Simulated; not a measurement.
Defect: interstitial S in 4H silicon carbide, neutral cell. The step: a concerted move, in which C travels most (a rearrangement that moves the defect's centre by about 1 Å); the atom moves 0.99 Å along (-0.07, -0.19, 0.08) of the unit cell; the moving atom starts with neighbours S at 1.70; Si at 1.80, Si at 1.88, Si at 1.92 Å and ends with S at 1.69; 2 Si at 1.83, Si at 2.00 Å. DFT values are from the program (plane-wave PAW, 420 eV unless said) in a cell of 72 host sites, spin-restricted, static, with no finite-size correction. The charge state is imposed; whether it is stable for some Fermi level was not computed. Sites that were not tried may lie lower. The start lies 0.047 eV above the lowest site run (PBE). For the PBE band: the program found a first-order saddle point.

```json
[
 {"Level": "CHGNet universal potential (has no charge state), its own band", "Forward barrier (eV)": "0.54", "Cost of the band or of the saddle's single point": "-"},
 {"Level": "PBE, a 2×2×2 k-point mesh shifted by half a step along c, band relaxed", "Forward barrier (eV)": "0.92", "Cost of the band or of the saddle's single point": "roughly 50 core-minutes"},
 {"Level": "r2SCAN at 500 eV, a 2×2×2 k-point mesh shifted by half a step along c, same geometries", "Forward barrier (eV)": "___", "Cost of the band or of the saddle's single point": "roughly 2.0 core-minutes"}
]
```

**Question.** Complete the blanks.

**Answer.** 
- r2SCAN at 500 eV, a 2×2×2 k-point mesh shifted by half a step along c, same geometries, Forward barrier (eV): 0.84

The program is a quantum-chemistry and plane-wave code.
